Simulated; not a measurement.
# Effect of holes 2.0×10^21 cm⁻³ on GeSe

Start from GeSe (space group Pnma, No. 62; a = 10.961 Å, b = 3.876 Å, c = 4.432 Å; layered, stacked along the Cartesian x axis).

Perturbation: 0.377 holes added to each cell, a density of 2.0×10^21 cm⁻³, with a uniform compensating background at fixed cell and a 300 K Fermi–Dirac width.

All numbers come from Kohn–Sham DFT with the PBE-D3(BJ) functional, run with PAW and 420 eV plane waves, scalar-relativistic without spin-orbit coupling. k-mesh 5×12×11 (Γ-centred); smearing 0.0259 eV (Fermi–Dirac).

The gap between the host's bands increases by 0.04 eV (0.73 eV → 0.77 eV) and the gap stays indirect, Γ–Z (67 % along) → Γ–Z (17 % along), as in the undoped cell at the same k-mesh and smearing. The largest internal atomic displacement amounts to 0.011 Å and the Fermi level relative to the doped band's edge (positive inside the band; to 0.05 eV) amounts to +0.35 eV.

Charged cell with a jellium background: band edges are those of the host's band count, energies are not comparable with the neutral cell, and many-body gap narrowing is missing. Whether these cells are dynamically stable was not tested. The program warned that a D3 coordination switch lies within reach, so dispersion energies are less smooth here.
